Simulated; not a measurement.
Input and output of a self-consistent single point for FeBiO3 (R3c, 10 atoms in the cell) (unnamed code).

Level of theory: PBE+U, harder PAW files (source: dft) (plane waves; the unnamed code).

```
CELL_PARAMETERS angstrom
      2.83597     1.63735     4.70528
     -2.83597     1.63735     4.70528
      0.00000    -3.27470     4.70528
ATOMIC_POSITIONS crystal
  Fe 0.22334 0.22334 0.22334
  Fe 0.72334 0.72334 0.72334
  Bi 0.49893 0.49893 0.49893
  Bi 0.99893 0.99893 0.99893
  O  0.03615 0.88483 0.43368
  O  0.43368 0.03615 0.88483
  O  0.88483 0.43368 0.03615
  O  0.93368 0.38483 0.53615
  O  0.38483 0.53615 0.93368
  O  0.53615 0.93368 0.38483
```
Moments meant for the start (each program seeds them in its own way; μB, in the order of the atoms Fe Fe Bi Bi O O O O O O): 4.0 4.0 0.0 0.0 0.0 0.0 0.0 0.0 0.0 0.0.

Reference input (self-consistent single point, DFT, PBE+U, plane waves, harder PAW files (source: dft)): basis.ecutwfc = 68.4 Ry; kpoints.mp_grid.grid = 3 3 3; hamiltonian.xc = pbe; hamiltonian.pseudopotentials = {kind: paw, source: dft}; hamiltonian.hubbard.sites = [{species: Fe, l: d, u_eff: 5.3}] eV; hamiltonian.hubbard.projectors = ortho-atomic; magnetization.spin_polarized = true; scf.occupations.method = gaussian; scf.occupations.width = 0.0037 Ry. This run's input differs from it in these lines:

Unnamed-code input:
```diff
@@ -19,3 +19,3 @@
 kpoints:
-  mp_grid: { grid: [3, 3, 3] }
+  mp_grid: { grid: [5, 5, 5] }
 hamiltonian:
```

Output (repeated stretches shortened):

```
SCF iter   1: F=—  HF=-44510.183218 eV  |F-HF|=—  |Δ(HF+E_count)|=         —  Δρ=5.06e-2 (↑5.06e-2 ↓4.65e-2)  dr2=6.69e0  dr2_m=1.06e0  M=10.000 μB ∫|m|=10.000 μB  β_m=1.00  ethr=3.10e-3  ⟨swp⟩=5.9  Hψ=9658  notcnv=0  defer=28
all-band conjugate gradients solve this SCF's bands
preconditioner: auto → Resta (q_TF=auto, 2.666 Å⁻¹)
spin=Collinear: Resta preconditioning applied to the charge; magnetization (m = ρ↑ − ρ↓) channel mixes plain (no charge-response kernel on spin).
   [... lines left out ...]
SCF iter  13: F=—  HF=-44510.021085 eV  |F-HF|=—  |Δ(HF+E_count)|=   1.41e-6  Δρ=1.69e-5 (↑1.28e-5 ↓1.69e-5)  dr2=6.63e-7  dr2_m=8.98e-8  M=10.000 μB ∫|m|=10.008 μB  β_m=0.88  ethr=1.01e-8  ⟨swp⟩=2.0  Hψ=4469  notcnv=0  defer=319
SCF iter  14: F=-44510.021085 eV  HF=-44510.021085 eV  |F-HF|=6.07e-9  |Δ(HF+E_count)|=   8.30e-8  Δρ=3.45e-6 (↑1.04e-6 ↓3.45e-6)  dr2=1.72e-8  dr2_m=3.56e-9  M=10.000 μB ∫|m|=10.008 μB  ethr=8.77e-11  ⟨swp⟩=8.3  Hψ=12236  notcnv=0
SCF 1 converged in 14 iterations: F = -44510.021085 eV  dr2 = 1.72e-8
WARN: an SCF from antiferromagnetic starting moments (-4.07, 4.07, 0.00, 0.00, 0.00, 0.00, 0.00, 0.00, 0.00, 0.00 Bohr magnetons, atom by atom) was not made, …
Magnetization: 10.0000 μB (62.0000 up, 52.0000 down)
   [... lines left out ...]
Absolute magnetization: 10.0086 μB (∫|ρ↑−ρ↓|, with the PAW one-centre terms)
Free energy (F): -44510.021085 eV
Fermi energy:    12.022467 eV
   [... lines left out ...]
--- Stress (GPa, compression-positive) ---
       -0.775890       0.000000       0.000000
        0.000000      -0.775890      -0.000000
        0.000000      -0.000000      -0.087881
  P = ⅓ Tr σ = -0.5466 GPa (-5.466 kbar)
  The stress holds the Pulay correction. Without it, at fixed plane waves, as pw.x and ABINIT print it: P = -0.5520 GPa
Occupation matrices written to occupation_matrices
```

The run converged in 14 iterations. 

The starting cell comes from a database of computed structures (which also holds hypothetical and non-ambient phases and stackings), without a prior relaxation at this level. Its lattice was rescaled by a random factor within 2.5 % of one. The magnetic order is the one reached from the typed start; others were not searched systematically. With U or open f shells several self-consistent states can exist. The program warned that, by what it read of turns of the moments, another magnetic order lies lower. The unnamed code's pressure includes its estimate of the finite-basis (Pulay) stress.

These are the values that this program gave, and no reference: magnets with a U can end in a higher state.

Cost on one core of a shared machine: roughly 90 s.
